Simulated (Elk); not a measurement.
Short convergence ladders for Tc (P-3m1, 2 atoms in the cell)

```xyz
2
Lattice="1.3632 -2.3610 0.0000 1.3632 2.3610 0.0000 0.0000 0.0000 4.3681" Properties=species:S:1:pos:R:3 pbc="T T T"
Tc     1.3632     0.7870     1.1420
Tc     1.3632    -0.7870     3.2760
```

Base method: PBEsol, all-electron FP-LAPW, Elk's shipped species files, default APW+lo basis in Elk 10.2.4.

Base settings: xctype = 22; swidth = 0.00367493 Ha; ngridk = 5 5 3; rmtscf = 0.9; maxscl = 100.

**The setting gmaxvr**

The mesh stays at the base's, so the ladder's end is converged at best in this setting alone.

Only quantities that move along the ladder and can be compared are tabulated.

| gmaxvr | free energy less the last step's (meV/atom) |
|---|---|
| 8 1/bohr | -5.55 |
| 10 1/bohr | -4.68 |
| 14 1/bohr | -3.14 |
| 16 1/bohr | -2.47 |
| 20 1/bohr | -0.85 |
| 24 1/bohr | 0.00 |

State of the free energy at the end of the ladder: still drifting one way, by 2.5 meV/atom over the last two steps, so the last step is no safe reference.

**The setting lmaxo**

The mesh stays at the base's, so the ladder's end is converged at best in this setting alone.

Only quantities that move along the ladder and can be compared are tabulated.

| lmaxo | free energy less the last step's (meV/atom) |
|---|---|
| 3 | 6.55 |
| 4 | 7.89 |
| 5 | 2.14 |
| 7 | -0.29 |
| 8 | 0.00 |

Coarsest lmaxo that holds the free energy within 1 meV/atom of the last step, with all finer ones: 7; the step before is off by 2.1 meV/atom.

On the base run: the starting cell has typed, rounded lattice constants, without a prior relaxation at this level. Its lattice was rescaled by up to half a per cent. One atom was moved a little off its site on purpose. Spin polarisation is off. Values depend on the basis (sphere radii, cutoffs, local orbitals), which need not be converged. Without a gap this mesh is coarse (it stands for a supercell whose shortest vector is 13 Å).
